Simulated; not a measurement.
Response to strain in CsSnI3

Consider CsSnI3 in the cubic perovskite structure (space group Pm-3m, No. 221).

```xyz
5
Lattice="6.1305 0.0000 0.0000 0.0000 6.1305 0.0000 0.0000 0.0000 6.1305" Properties=species:S:1:pos:R:3 pbc="T T T"
Cs     0.0000     0.0000     0.0000
Sn     3.0653     3.0653     3.0653
I      3.0653     0.0000     3.0653
I      0.0000     3.0653     3.0653
I      3.0653     3.0653     0.0000
```

Cartesian axes are those of the cell as printed.

Strains are applied to the cell and any free atomic positions relax.

All numbers come from PBEsol (plane waves to 420 eV, PAW, spin-orbit coupling left out).

Notes on the quantities. energy relative to the base: free energy F; pressure: mean of the normal stresses, compression positive.

```tsv
case	energy relative to the base	volume per atom	pressure
base	0 meV/atom	46.08 Å³	0.00 GPa
uniaxial strain ε_zz = +0.60 %	+0.2 meV/atom	46.36 Å³	-0.10 GPa
uniaxial strain ε_zz = +1.20 %	+0.9 meV/atom	46.63 Å³	-0.20 GPa
uniaxial strain ε_zz = +1.80 %	___	46.91 Å³	-0.29 GPa
uniaxial strain ε_zz = +2.40 %	___	47.19 Å³	-0.38 GPa
uniaxial strain ε_zz = +3.00 %	___	47.46 Å³	-0.46 GPa
```

Question: Fill in the withheld entries from the trend.

Answer: 
- uniaxial strain ε_zz = +1.80 %, energy relative to the base: +1.9 meV/atom
- uniaxial strain ε_zz = +2.40 %, energy relative to the base: +3.3 meV/atom
- uniaxial strain ε_zz = +3.00 %, energy relative to the base: +5.1 meV/atom

Whether these cells are dynamically stable was not tested. Many cubic perovskites are stable only at high temperature; tilts and polar distortions were not tested.

The program is a first-principles code.
